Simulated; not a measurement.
## AlCo, alloy series

Start from AlCo in the CsCl type structure (space group Pm-3m, No. 221; a = 2.8521 Å; non-magnetic).

The other end (x = 1) is AlSn in the CsCl type structure (space group Pm-3m, No. 221; a hypothetical phase, not in the database extracts checked): 22.66 Å³/atom, gap zero; this end may not be an ambient phase.

Sn replaces a fraction x of Co; each row is one arrangement (x, atoms in the cell, starting space group or random), fully relaxed.

Computed with PBE (PAW, scalar-relativistic without spin-orbit coupling).

Notes on the quantities. mixing energy: to 0.01 eV only: unlike meshes or grids; against an end that may be hypothetical.

```tsv
case	mixing energy	volume per atom	largest site moment
base	–	11.60 Å³	0.00 μB
x(Sn) = 0.25, 8 atoms, I4/mmm	+0.16 eV/atom	13.86 Å³	0.40 μB
x(Sn) = 0.5, 4 atoms, P4/mmm (arrangement A)	+0.36 eV/atom	16.06 Å³	0.65 μB
x(Sn) = 0.5, 4 atoms, P4/mmm (arrangement B)	+0.07 eV/atom	17.04 Å³	0.49 μB
```

The magnetic state is the one reached from the starting moments; the real material's order can differ, and small cells can't hold many antiferromagnetic ones. Each cell is one ordered arrangement of few atoms, which overstates ordering effects compared with a random alloy. No phonon test of stability was made. Starting moments died away, wholly or in part, for x(Sn) = 0.25, 8 atoms, I4/mmm, the base and x(Sn) = 0.5, 4 atoms, P4/mmm; another magnetic solution may exist. Spin-polarised in the final run: Al4Co3Sn and Al2CoSn; the other runs are not. Under x(Sn) = 0.25, 8 atoms, I4/mmm, x(Sn) = 0.5, 4 atoms, P4/mmm and x(Sn) = 0.5, 4 atoms, P4/mmm the cell changed shape so far that it is another structure.
